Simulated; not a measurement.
## A computed series for Ca3PbO: response to strain

Start from Ca₃PbO in the anti-perovskite structure (space group Pm-3m, No. 221; a = 4.800 Å). Axes: x, y, z lie along the cube axes.

Strains are applied to the cell and any free atomic positions relax; under biaxial strain the out-of-plane vector relaxes too.

The values are results of PBEsol (plane waves to 420 eV, PAW, spin-orbit coupling left out), not measurements.

Notes on the quantities. energy relative to the base: free energy F; pressure: mean of the normal stresses, compression positive.

```json
[
 {"variant": "base", "energy relative to the base": "0 meV/atom", "pressure": "0.0 GPa", "shortest interatomic distance": "2.400 Å"},
 {"variant": "biaxial strain +4.78 %, plane normal [001], relaxed out of plane", "energy relative to the base": "+34 meV/atom", "pressure": "-3.1 GPa", "shortest interatomic distance": "…"},
 {"variant": "biaxial strain +4.11 %, plane normal [110], relaxed out of plane", "energy relative to the base": "…", "pressure": "…", "shortest interatomic distance": "2.434 Å"},
 {"variant": "uniaxial strain ε_yy = +0.54 %", "energy relative to the base": "+0.2 meV/atom", "pressure": "…", "shortest interatomic distance": "2.400 Å"},
 {"variant": "uniaxial strain ε_zz = +1.45 %", "energy relative to the base": "+1.6 meV/atom", "pressure": "-0.8 GPa", "shortest interatomic distance": "2.400 Å"}
]
```

### Question
Complete the table.

### Answer

- biaxial strain +4.78 %, plane normal [001], relaxed out of plane, shortest interatomic distance: 2.344 Å
- biaxial strain +4.11 %, plane normal [110], relaxed out of plane, energy relative to the base: +29 meV/atom
- biaxial strain +4.11 %, plane normal [110], relaxed out of plane, pressure: -3.2 GPa
- uniaxial strain ε_yy = +0.54 %, pressure: -0.3 GPa

Stability against distortions was not tested. The final runs are not spin-polarised.

The program is a quantum-chemistry and plane-wave code.
